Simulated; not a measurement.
Start from CdS in the wurtzite structure (space group P6_3mc, No. 186; a = 4.1966 Å, c = 6.8302 Å). Axes: x lies along a and z along c of the hexagonal cell.

(Cell as relaxed with PBE.)

Levels (PAW, earlier PAW set): PBE (420 eV, without spin-orbit coupling); r2SCAN (500 eV, no spin-orbit coupling).

Each level relaxes its own structure.

```tsv
base	PBE	r2SCAN
volume per atom	26.04 Å³	25.41 Å³
lattice parameter a	4.197 Å	4.164 Å
band gap	1.11 eV	1.63 eV
```

It is then changed as follows: a free-standing slab of 2 layers (8 atoms, 4 a layer) is cut normal to the y axis, with 15 Å of vacuum and the in-plane cell held at bulk.

```csv
quantity,PBE,r2SCAN
"valence-band top at Γ (three highest levels, from the VBM)","0.00, -0.33, -0.33 eV",[?]
excess energy per area of both faces (slab less bulk energy over the cell's area: twice a surface energy),0.62 J/m²,[?]
shift of the gap caused by the change,+0.50 eV,[?]
```

Problem. Predict the r2SCAN column.

Solution. 
- valence-band top at Γ (three highest levels, from the VBM), r2SCAN: 0.00, -0.35, -0.37 eV
- excess energy per area of both faces (slab less bulk energy over the cell's area: twice a surface energy), r2SCAN: 0.81 J/m²
- shift of the gap caused by the change, r2SCAN: +0.39 eV

PBE's excess energy per area of both faces lies 0.196 J/m² below r2SCAN's; PBE's shift of the gap caused by the change lies 0.11 eV above r2SCAN's. Neither level is exact; r2SCAN is the comparison here, not a measurement.

Slab and bulk use different k-meshes, which limits the precision of the excess energy. Stability against distortions was not tested.
